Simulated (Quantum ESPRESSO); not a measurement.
## Sensitivity of a calculation on Li₃N (P6/mmm, 4 atoms in the cell) to its settings

```
Li3N
1.0
    3.68914     0.00000     0.00000
   -1.84457     3.19489     0.00000
    0.00000     0.00000     3.93944
Li N
3 1
Cartesian
  0.00000   0.00000   1.96972
  0.00000   2.12993   0.00000
  1.84457   1.06496   0.00000
  0.00000   0.00000   0.00000
```

Base run A: PBE, SSSP 1.1.2 efficiency (PBE) pseudopotentials (Quantum ESPRESSO), self-consistent single point.

Its settings: ecutwfc = 45 Ry; ecutrho = 360 Ry; occupations = smearing; smearing = gauss; degauss = 0.000734986 Ry; potentials = {Li: li_pbe_v1.4.uspp.F.UPF, N: N.pbe-n-radius_5.UPF}; K_POINTS = automatic 8 8 7 0 0 0; conv_thr = 1e-10 Ry.

The starting cell comes from a database of computed structures (which also holds hypothetical and non-ambient phases and stackings), without a prior relaxation at this level. Its lattice was rescaled by a random factor within 2.5 % of one.

ΔF is the free energy per atom less that of run A. A dash stands where there is no value to compare (another energy zero or no entropy term, no result, no spin, no clean gap, or a mesh too coarse for one). Total energies depend on the potentials, the functional and any Hubbard or dispersion term, so they are compared only between runs that share all of them.

Runs:
- B: K_POINTS: automatic 8 8 7 0 0 0 → automatic 5 5 4 1 1 1
- C: K_POINTS: automatic 8 8 7 0 0 0 → automatic 5 5 4 0 0 0
- D: 2 x 2 x 1 supercell at the zone centre alone; K_POINTS: automatic 8 8 7 0 0 0 → automatic 1 1 1 0 0 0
- E: vdw_corr: default → grimme-d3; dftd3_version: default → 3; dftd3_threebody: default → false [PBE-D3(0)]
- F: conv_thr: 1e-10 Ry → 7.3e-12 Ry
- G: lattice scaled by 1.015
- H: ecutwfc: 45 Ry → 40 Ry; ecutrho: 360 Ry → 320 Ry
- I: mixing_beta: default → 0.5; mixing_mode: default → TF
- J: tstress: true → default; ecutwfc: 45 Ry → 85 Ry; ecutrho: 360 Ry → default; pseudopotentials: {Li: li_pbe_v1.4.uspp.F.UPF, N: N.pbe-n-radius_5.UPF} → {Li: Li.upf, N: N.upf}; K_POINTS: automatic 8 8 7 0 0 0 → automatic 4 4 4 0 0 0; input_dft: default → pbe0; and 4 further keys [PBE0]
- K: mixing_ndim: default → 2

```csv
run,ΔF (meV/atom),pressure (GPa),gap on the mesh (eV),k-points,valence electrons
A,0.00,-2.39,0.935,40,14
B,-0.28,-2.39,1.715,18,14
C,0.53,-2.39,0.921,15,14
D,-15.3,-5.56,–,1,56
E,–,-4.73,0.935,40,14
F,0.00,-2.39,0.935,40,14
G,10.9,-4.18,0.824,40,14
H,0.45,-2.49,0.935,40,14
I,0.00,-2.39,0.935,40,14
J,–,–,2.832,36,14
K,0.00,-2.39,0.935,40,14
```

Run E against A: The pressure goes from -2.39 to -4.73 GPa and the gap on the mesh stays at 0.935 eV.

Run C against A: The free energy stays essentially unchanged (within 1 meV/atom), the pressure stays at -2.39 GPa and the gap on the mesh goes from 0.935 to 0.921 eV.
